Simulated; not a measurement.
```
CELL_PARAMETERS angstrom
      0.00000     4.69899     4.69899
      4.69899     0.00000     4.69899
      4.69899     4.69899     0.00000
ATOMIC_POSITIONS crystal
  K  0.50000 0.50000 0.50000
  Cs 0.75000 0.75000 0.75000
  Cs 0.25000 0.25000 0.25000
  Y  0.00000 0.00000 0.00000
  F  0.77039 0.22961 0.22961
  F  0.22961 0.77039 0.77039
  F  0.22961 0.77039 0.22961
  F  0.77039 0.22961 0.77039
  F  0.22961 0.22961 0.77039
  F  0.77039 0.77039 0.22961
```

The cell is a database entry relaxed within its symmetry; it need not be the phase found at ambient conditions. Dynamical quadrupoles are not included.

Problem. Is this relaxed cell dynamically stable according to harmonic phonons (finite displacements on a 4×4×4 mesh, DFT at the PBEsol level, k mesh 4×4×4)? If not, where is the strongest instability?

Solution. No. The softest mode is 60i cm⁻¹ at q = (0.000, 0.000, 0.000) in fractions of the reciprocal vectors of this cell, and 64 of the 64 wave vectors of the mesh carry a mode beyond 15i cm⁻¹.
